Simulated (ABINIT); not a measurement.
ABINIT run on rocksalt KCl with the K atom moved off its site (which lowers the symmetry to I4mm; 2 atoms in the cell): relaxation of the atoms at fixed cell.

Level of theory: PBE, norm-conserving pseudopotentials (PseudoDojo nc-sr-05 PBE standard) (plane waves; ABINIT).

Input:

```
# KCl, PseudoDojo nc-sr-05 PBE standard
pp_dirpath "./"
pseudos "K.upf, Cl.upf"
acell 4.4343585487 4.4343585487 4.4343585487 Angstrom
rprim
         0.0000000000    0.7071067812    0.7071067812
         0.7071067812   -0.0000000000    0.7071067812
         0.7071067812    0.7071067812    0.0000000000
natom 2
ntypat 2
znucl 19 17
typat 1 2
xred
         0.0239190000    0.0239190000    0.9760810000
         0.5000000000    0.5000000000    0.5000000000
ecut 37
occopt 3
tsmear 0.02 eV
nband 13
kptopt 1
ngkpt 5 5 5
nshiftk 1
shiftk 0 0 0
nstep 50
tolvrs 1.0e-11
ionmov 22
ntime 40
tolmxf 0.00389
prtwf 0
prtden 0
enunit 1
```

Output, abridged:

```
--- !BeginCycle
solver: {iscf: 7, nstep: 50, nline: 4, wfoptalg: 0, }
tolerances: {tolvrs: 1.00E-11, }
...

     iter   Etot(hartree)      deltaE(h)  residm     vres2
 ETOT  1  -46.571247060564    -4.657E+01 5.095E-02 1.841E+02
 ETOT  2  -46.596136848000    -2.489E-02 3.334E-03 1.466E+01
 ETOT  3  -46.597649837345    -1.513E-03 1.934E-03 1.380E+00
 ETOT  4  -46.597696059676    -4.622E-05 7.487E-04 7.124E-02
 ETOT  5  -46.597697116593    -1.057E-06 9.576E-04 1.429E-03
   [... 2 lines left out ...]
 ETOT  8  -46.597697163648    -4.437E-11 1.991E-04 1.962E-08
 ETOT  9  -46.597697163651    -2.174E-12 2.267E-04 7.773E-10
 ETOT 10  -46.597697163650     7.674E-13 1.955E-04 9.156E-11
 ETOT 11  -46.597697163650    -7.105E-15 2.092E-04 2.732E-12
 At SCF step   11       vres2   =  2.73E-12 < tolvrs=  1.00E-11 =>converged.

 Cartesian components of stress tensor (hartree/bohr^3)
  sigma(1 1)= -3.09000880E-05  sigma(3 2)=  0.00000000E+00
  sigma(2 2)= -3.09000880E-05  sigma(3 1)=  0.00000000E+00
  sigma(3 3)= -5.20693834E-05  sigma(2 1)=  0.00000000E+00

---OUTPUT-----------------------------------------------------------------------

 Cartesian coordinates (xcart) [bohr]
  5.92535912197110E+00  5.92535912197110E+00  2.83457329676853E-01
  5.92535912197110E+00  5.92535912197110E+00  5.92535912197110E+00
 Reduced coordinates (xred)
  2.39190000000000E-02  2.39190000000000E-02  9.76081000000000E-01
  5.00000000000000E-01  5.00000000000000E-01  5.00000000000000E-01
 Cartesian forces (fcart) [Ha/bohr]; max,rms= 4.35083E-03 2.51195E-03 (free atoms)
   [... lines left out ...]
 At Broyd/MD step   4, gradients are converged :
 Fermi (or HOMO) energy (eV) =   1.86110   Average Vxc (eV)=  -7.68060
total_energy        : -4.65980478555815E+01
   [... lines left out ...]
...

     1       -0.004215136158     -0.004215136158      0.004215136158
     2        0.004215136158      0.004215136158     -0.004215136158

-Cartesian components of stress tensor (GPa)         [Pressure=  1.0199E+00 GPa]
- sigma(1 1)= -9.33540124E-01  sigma(3 2)=  0.00000000E+00
- sigma(2 2)= -9.33540124E-01  sigma(3 1)=  0.00000000E+00
- sigma(3 3)= -1.19265323E+00  sigma(2 1)=  0.00000000E+00

 Calculation completed.
```

The run met its force threshold, but that is loose (tolmxf 0.00389 Ha/bohr): it stopped with the atoms still displaced from the ideal rocksalt sites.

Summary of the result:
* **Free energy E − TS**: -1268.00 eV
* **Top of the valence band (on the code's own zero)**: -0.18 eV
* **Gap on the k-point mesh**: 5.23 eV
* **Pressure**: 1.02 GPa
* **Largest force (vector length)**: 0.139 eV/Å
* **Relaxation steps**: 4

The starting cell has typed, rounded lattice constants, without a prior relaxation at this level. Its lattice was rescaled by up to half a per cent. For this run, on top of that: one atom moved by 0.15 angstrom. The end is not a minimum: a force of 0.139 eV/Å is left, and a tighter tolmxf is needed to bring the atoms back to their rocksalt sites.

Cost on one core of a shared machine: roughly 3 min.
